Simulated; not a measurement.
A 32-atom cell of Ga(P,As) started in the zinc blende structure, site fractions P 0.500, As 0.500, short-range order 0.00 in the first shell of the mixed sites (0 is random, a negative value favours unlike neighbours), space group C2 at the end. The mixed sublattice has 16 sites.

The mixing enthalpy is taken against the end members in the zinc blende type, relaxed in the same cell and mesh.

The numbers are results of PBE (plane waves to 420 eV, PAW), not measurements. Spin–orbit coupling is left out; PBE gaps are too small against experiment. Its k-point mesh 3×3×3, Fermi–Dirac width 0.01 eV.

```json
[
 {"cell": "GaP", "energy at zero smearing (eV)": "-72632.950"},
 {"cell": "GaAs", "energy at zero smearing (eV)": "-138237.745"},
 {"cell": "Ga2AsP", "energy at zero smearing (eV)": "-105435.154"}
]
```

Work out the mixing enthalpy per mixed site and the interaction parameter Ω of a regular solution.

With x = 8/16 of the second end member, ΔH = [-105435.154 − 8/16 × (-72632.950) − 8/16 × (-138237.745)] / 16 = 12 meV against the separate end members. Ω = ΔH / x(1 − x) = 48 meV.
